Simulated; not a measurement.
Given:

End structure of the (111) surface of NbP in its 1x1 cell (cut with top plane Nb + P, bottom plane Nb + P), outermost plane spacing 0.19 Å in the ideal cut:

```xyz
40
Lattice="4.7333 0.0000 0.0000 2.3666 11.6716 0.0000 0.0000 0.0000 27.5000" Properties=species:S:1:pos:R:3 pbc="T T T"
Nb     3.5805     8.6727     8.3618
P      5.9491     9.6019     8.2694
Nb     4.7413     5.6294     8.9169
P      2.4139     6.4990     8.7715
Nb     3.5485     2.5666     9.4987
P      1.1587     3.4538     9.3650
Nb     2.3475    11.1332     9.9482
P      2.3414     0.4059     9.9040
Nb     5.9026     8.1303    10.4362
P      3.5139     9.0639    10.7173
Nb     2.3692     5.1001    11.0245
P      4.7514     6.0330    11.2876
Nb     1.1884     2.0757    11.5936
P      3.5359     3.0069    11.8576
Nb     4.7406    10.7326    12.1704
P      2.3732    11.6481    12.3880
Nb     3.5413     7.6569    12.8027
P      5.9053     8.5895    12.9709
Nb     4.7327     4.6266    13.3912
P      2.3648     5.5497    13.5541
Nb     3.5659     1.5905    13.9511
P      1.1924     2.5201    14.1242
Nb     2.3624    10.2279    14.4909
P      4.7341    11.1558    14.6942
Nb     5.9137     7.1983    15.1306
P      3.5501     8.1312    15.2822
Nb     2.3704     4.1518    15.7168
P      4.7317     5.0823    15.8957
Nb     1.2028     1.1244    16.2820
P      3.5778     2.0491    16.4594
Nb     4.7121     9.7452    16.8565
P      2.3179    10.6960    16.9610
Nb     3.5210     6.7360    17.3371
P      5.9001     7.5633    17.7221
Nb     4.7583     3.6663    17.9339
P      2.4345     4.6430    18.2491
Nb     3.5404     0.5966    18.4912
P      1.1268     1.5770    18.8189
Nb     2.3734     9.3707    18.9597
P      4.7463    10.2234    19.4138
```

Model: 40-atom slab, Nb20P20, 11.2 Å thick at the start, 8x4x1 mesh, Fermi-Dirac 0.1 eV, dipole correction, single point; no symmetry held, on the structure that PBE left; no spin, no spin-orbit, no U.

Give the work function of the top face at the level r2SCAN, at the PBE geometry.

4.21 eV
